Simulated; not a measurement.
The reference is ZrO2 in the fluorite structure (space group Fm-3m, No. 225; a = 5.064 Å).

The other end (x = 1) is HfO₂ in the fluorite structure (space group Fm-3m, No. 225): 10.69 Å³/atom, gap 3.69 eV; this end may not be an ambient phase.

Computed with PBEsol, no SOC.

Before the change:

| Item | Value |
|---|---|
| Band gap | 3.33 eV |

It is then changed as follows: Hf replaces 33.3 % of the Zr, ordered in a cell of 9 atoms (starting symmetry I4/mmm) and fully relaxed.

Starting cell:

```yaml
crystal:
  lattice:
    - [0.00000, -2.52867, -2.52867]
    - [0.00000, -2.52867, 2.52867]
    - [-7.58601, 2.52867, 0.00000]
  atoms:
    - { symbol: Zr, position: [0.00000, 0.00000, 0.00000] }
    - { symbol: Hf, position: [0.33333, 0.33333, 0.66667] }
    - { symbol: Zr, position: [0.66667, 0.66667, 0.33333] }
    - { symbol: O, position: [0.41667, 0.91667, 0.83333] }
    - { symbol: O, position: [0.75000, 0.25000, 0.50000] }
    - { symbol: O, position: [0.08333, 0.58333, 0.16667] }
    - { symbol: O, position: [0.25000, 0.75000, 0.50000] }
    - { symbol: O, position: [0.58333, 0.08333, 0.16667] }
    - { symbol: O, position: [0.91667, 0.41667, 0.83333] }
```

Q: What happens to the deviation of the volume from the linear, band gap and gap character?

A: The deviation of the volume from the linear (Vegard-type) interpolation is 0.0 %; the band gap goes up by 0.03 eV (3.33 eV → 3.36 eV); the gap character (in this cell's own zone, which can be folded) is indirect, X → Γ.

Each cell is one ordered arrangement of few atoms, which overstates ordering effects compared with a random alloy. Spin-orbit coupling, missing from the scalar runs, can matter with Hf. No phonon test of stability was made. This is not the structure that ZrO2 has at room temperature and ambient pressure. This is not the structure that HfO2 has at room temperature and ambient pressure. k-point labels follow each cell's own Brillouin zone.
